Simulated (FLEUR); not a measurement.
Input and output of a self-consistent single point for LaCu₂Ge₂ (I4/mmm, 5 atoms in the cell) (FLEUR).

Level of theory: LDA (Perdew-Zunger), all-electron FLAPW (FLEUR), scalar-relativistic valence with spin-orbit coupling in second variation run with FLEUR.

```
CELL_PARAMETERS angstrom
     -2.11040     2.11040     5.06618
      2.11040    -2.11040     5.06618
      2.11040     2.11040    -5.06618
ATOMIC_POSITIONS crystal
  La 0.00000 0.00000 0.00000
  Cu 0.25000 0.75000 0.50000
  Cu 0.75000 0.25000 0.50000
  Ge 0.62606 0.62606 0.00000
  Ge 0.37394 0.37394 0.00000
```

Reference input (self-consistent single point, DFT, LDA (Perdew-Zunger), all-electron FLAPW (FLEUR), scalar-relativistic valence): Kmax = 3.8 1/bohr; GmaxXC = 15.2 1/bohr; xcFunctional = pz; jspins = 1; l_soc = F; mode = gauss; fermiSmearingEnergy = 0.00183747 Htr; mesh (inpgen div1-3) = 7 7 7; inpgen gamma flag = false; Gmax = 15.2 1/bohr; numbands = 0; maxIterBroyd = 15. This run's input differs from it in these lines:

```diff
@@ -19,2 +19,3 @@
 &kpt div1=7 div2=7 div3=7 /
+&soc 0.0 0.0 /
 &end /
@@ -32,5 +33,5 @@
       <magnetism jspins="1"/>
-      <soc l_soc="F" theta="0.0" phi="0.0" spav="F"/>
+      <soc l_soc="T" theta="0.0" phi="0.0" spav="F"/>
       <expertModes spex="0" secvar="F"/>
-      <geometryOptimization l_f="T" forcealpha="1.0" forcemix="BFGS" epsdisp="0.00001" epsforce="0.00001"/>
+      <geometryOptimization l_f="F" forcealpha="1.0" forcemix="BFGS" epsdisp="0.00001" epsforce="0.00001"/>
       <ldaU l_linMix="F" mixParam="0.05" spinf="1.0"/>
```

Log, with long lists cut:

```
 Iteration:     1   Distance:      35.13744156 me/bohr^3
 Iteration:     2   Distance:      16.09125921 me/bohr^3
 Iteration:     3   Distance:       6.68997003 me/bohr^3
 Iteration:     4   Distance:       5.73015782 me/bohr^3
 Iteration:     5   Distance:       2.97171749 me/bohr^3
   [... 15 lines left out ...]
 Iteration:    21   Distance:       0.00005204 me/bohr^3
 Iteration:    22   Distance:       0.00003667 me/bohr^3
 Iteration:    23   Distance:       0.00002022 me/bohr^3
 Iteration:    24   Distance:       0.00000505 me/bohr^3
 Run finished successfully
 Stop message:
   all done

[file out, last iteration]
             iter=     24
[...]
          total density-effective poten   -2.6248607379E+04
          total charge density-energy d   -4.8145638992E+02
 Updated energy parameters for spin:           1
[...]
 fermi energy and band-weighting factors:
   [... 21 lines left out ...]

[...]
FERMIE:
          first approx. to ef    (T=0)  :   0.355977 htr   (energy of the highest occ. eigenvalue)
          number of occ. states  (T=0)  :       3169
          first approx. to seigv (T=0)  : -12.903975 htr
          sum of weights of occ. states :  61.002915
          sum of semicore charge        :   0.000000 e
          fermi energy=   0.35619 har   work function=  -9.69238 ev
          number of valence electrons= 122.00000
   [... lines left out ...]
     k-point=    9
   [... 9 lines left out ...]
     k-point=   10
   [... 9 lines left out ...]
     k-point=   11
   [... 9 lines left out ...]
     k-point=   12
   [... 9 lines left out ...]
     k-point=   13
   [... 9 lines left out ...]
     k-point=   14
   [... 9 lines left out ...]
     k-point=   15
   [... 9 lines left out ...]
     k-point=   16
   [... 9 lines left out ...]
     k-point=   17
   [... 6 lines left out ...]
```

The run converged in 24 iterations. 

The starting cell comes from a database of computed structures (which also holds hypothetical and non-ambient phases and stackings), without a prior relaxation at this level. Values depend on the basis (sphere radii, cutoffs, local orbitals), which need not be converged.

Cost on one core of a shared machine: roughly 5 min.
